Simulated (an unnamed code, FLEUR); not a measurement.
A FLEUR input for a self-consistent single point of a sheet of Te₂Pt (3 atoms in the cell) (DFT, PBE, all-electron FLAPW (FLEUR, film geometry), scalar-relativistic valence):

Input of the input generator:

```
Te2Pt
&input film=t /
7.4328489464 -0.0000001204 0.0000000000
-3.7164243689 6.4370360702 0.0000000000
0.0000000000 0.0000000000 15.1666988448 12.1666988448
1.0
1.0 1.0 1.0

3
78 0.0000000000 0.0000000000 0.0000000000
52 0.3333333333 0.6666666667 3.0833494224
52 0.6666666667 0.3333333333 -3.0833494224

&comp jspins=1 /
&kpt div1=8 div2=8 div3=1 gamma=t /
&end /
```

```xml
<?xml version="1.0" encoding="UTF-8" standalone="no"?>
<fleurInput fleurInputVersion="0.39">
   <comment>
      Te2Pt                                                                                               
   </comment>
   <calculationSetup>
      <cutoffs Kmax="4.5" Gmax="22.5" GmaxXC="22.5" numbands="0"/>
      <scfLoop itmax="80" minDistance="0.00001" maxIterBroyd="99" imix="Anderson" alpha="0.05" precondParam="0.8" spinf="2.0"/>
      <coreElectrons ctail="T" frcor="F" kcrel="0" coretail_lmax="0"/>
      <xcFunctional name="pbe" relativisticCorrections="F"/>
      <magnetism jspins="1"/>
      <soc l_soc="F" theta="0.0" phi="0.0" spav="F"/>
      <expertModes spex="0" secvar="F"/>
      <geometryOptimization l_f="T" forcealpha="1.0" forcemix="BFGS" epsdisp="0.00001" epsforce="0.00001"/>
      <ldaU l_linMix="F" mixParam="0.05" spinf="1.0"/>
   </calculationSetup>
   <cell>
      <bzIntegration valenceElectrons="62.0" mode="hist" fermiSmearingEnergy="0.00367493">
         <kPointListSelection listName="default-1"/>
         <!-- k-points included here -->
         <xi:include xmlns:xi="http://www.w3.org/2001/XInclude" href="kpts.xml"> </xi:include>
      </bzIntegration>
      <!-- symmetry operations included here -->
      <xi:include xmlns:xi="http://www.w3.org/2001/XInclude" href="sym.xml"> </xi:include>
      <filmLattice scale="1.0" dVac="12.6700" dTilda="15.1700">
         <bravaisMatrixFilm>
            <row-1>    7.4328489464000000    -0.0000001204000000</row-1>
            <row-2>   -3.7164243688999998     6.4370360701999996</row-2>
         </bravaisMatrixFilm>
         <vacuumEnergyParameters vacuum="1" spinUp="-.25" spinDown="-.25"/>
      </filmLattice>
   </cell>
   <atomSpecies>
      <species name="Platinum (Pt)" element="Pt" atomicNumber="78">
         <mtSphere radius="2.66" gridPoints="879" logIncrement="0.015"/>
         <atomicCutoffs lmax="10" lnonsphr="8"/>
         <electronConfig flipSpins="F">
            <coreConfig>(1s1/2) (2s1/2) (2p1/2) (2p3/2) (3s1/2) (3p1/2) (3p3/2) (4s1/2) (3d3/2) (3d5/2) (4p1/2) (4p3/2) (4d3/2) (4d5/2) (4f5/2) (4f7/2)</coreConfig>
            <valenceConfig>(5s1/2) (5p1/2) (5p3/2) (6s1/2) (5d3/2) (5d5/2)</valenceConfig>
            <stateOccupation state="(6s1/2)" spinUp="0.5" spinDown="0.5"/>
            <stateOccupation state="(5d3/2)" spinUp="1.8" spinDown="1.8"/>
            <stateOccupation state="(5d5/2)" spinUp="2.7" spinDown="2.7"/>
         </electronConfig>
         <energyParameters s="6" p="6" d="5" f="5"/>
         <lo type="SCLO" l="0" n="5" eDeriv="0"/>
         <lo type="SCLO" l="1" n="5" eDeriv="0"/>
         <lo type="SCLO" l="1" n="5" eDeriv="1"/>
         <lo type="SCLO" l="2" n="5" eDeriv="2"/>
         <lo type="SCLO" l="3" n="5" eDeriv="2"/>
      </species>
      <species name="Tellurium (Te)" element="Te" atomicNumber="52">
         <mtSphere radius="2.18" gridPoints="721" logIncrement="0.018"/>
         <atomicCutoffs lmax="8" lnonsphr="6"/>
         <electronConfig flipSpins="F">
            <coreConfig>(1s1/2) (2s1/2) (2p1/2) (2p3/2) (3s1/2) (3p1/2) (3p3/2) (4s1/2) (3d3/2) (3d5/2)</coreConfig>
            <valenceConfig>(4p1/2) (4p3/2) (5s1/2) (4d3/2) (4d5/2) (5p1/2) (5p3/2)</valenceConfig>
            <stateOccupation state="(5p1/2)" spinUp="0.6666666666667" spinDown="0.6666666666667"/>
            <stateOccupation state="(5p3/2)" spinUp="1.3333333333333" spinDown="1.3333333333333"/>
         </electronConfig>
         <energyParameters s="5" p="5" d="5" f="4"/>
         <lo type="SCLO" l="1" n="4" eDeriv="0"/>
         <lo type="SCLO" l="1" n="4" eDeriv="1"/>
         <lo type="SCLO" l="2" n="4" eDeriv="0"/>
         <lo type="SCLO" l="2" n="4" eDeriv="1"/>
         <lo type="SCLO" l="0" n="5" eDeriv="2"/>
         <lo type="SCLO" l="3" n="4" eDeriv="2"/>
      </species>
   </atomSpecies>
   <atomGroups>
      <atomGroup species="Platinum (Pt)">
         <filmPos label="                   1">.0000000000 .0000000000 .0000000000</filmPos>
         <force calculate="T" relaxXYZ="TTT"/>
      </atomGroup>
      <atomGroup species="Tellurium (Te)">
         <filmPos label="                   2">1.000/3.000 -1.000/3.000 3.0833494224</filmPos>
         <filmPos label="                   3">-1.000/3.000 1.000/3.000 -3.0833494224</filmPos>
         <force calculate="T" relaxXYZ="TTT"/>
      </atomGroup>
   </atomGroups>
   <output dos="F" band="F" slice="F">
      <checks vchk="F" cdinf="F"/>
      <bandDOS minEnergy="-.5*Htr" maxEnergy="0.5*Htr" sigma="0.015" storeEVData="T"/>
      <vacuumDOS vacdos="F" integ="F" star="F" nstars="0" locx1="0.0" locy1="0.0" locx2="0.0" locy2="0.0" nstm="0" tworkf="0.0"/>
      <unfoldingBand unfoldBand="F" supercellX="1" supercellY="1" supercellZ="1"/>
      <plotting iplot="0" polar="F">
         <plot TwoD="T" vec1="  1.0  0.0  0.0" vec2="  0.0  1.0  0.0" vec3="  0.0  0.0  1.0" zero="  0.0  0.0 -0.5" file="plot"/>
      </plotting>
      <chargeDensitySlicing numkpt="0" minEigenval="0.0" maxEigenval="0.0" nnne="0" pallst="F"/>
      <specialOutput eonly="F"/>
      <magneticCircularDichroism mcd="F" energyLo="-10.0" energyUp="0.0"/>
   </output>
  <!-- We include the file relax.xml here to enable relaxations (see documentation) -->
  <xi:include xmlns:xi="http://www.w3.org/2001/XInclude" href="relax.xml"> <xi:fallback/> </xi:include>
</fleurInput>
```

Q: Write the same calculation as an input for the unnamed code.

A: This is the input that was run; spellings and numerical settings could be chosen otherwise.

Unnamed-code input:
```yaml
# Te2Pt
crystal:
  lattice:
    - [3.933294, 0.000000, 0.000000]
    - [-1.966647, 3.406333, 0.000000]
    - [0.000000, 0.000000, 17.263273]
  atoms:
    - { symbol: Pt, position: [0.000000, 0.000000, 0.500000] }
    - { symbol: Te, position: [0.333333, 0.666667, 0.594515] }
    - { symbol: Te, position: [0.666667, 0.333333, 0.405485] }
basis:
  ecutwfc: 420.0
kpoints:
  mp_grid: { grid: [8, 8, 1] }
hamiltonian:
  xc: pbe
  pseudopotentials: { kind: paw }
scf:
  occupations: { method: fermi_dirac, width: 0.1 }
output:
  forces: true
  eigenvalues: true
  stress: true
```

Basis, cutoffs, solver keys and any potentials are the target program's own. This input uses DFT, PBE, plane waves, default PAW files.

The starting cell was generated: these elements placed on a structure prototype, without a prior relaxation; it need not be a known phase or ordering of this composition. For this run, on top of that: lattice scaled in the plane by 0.98.
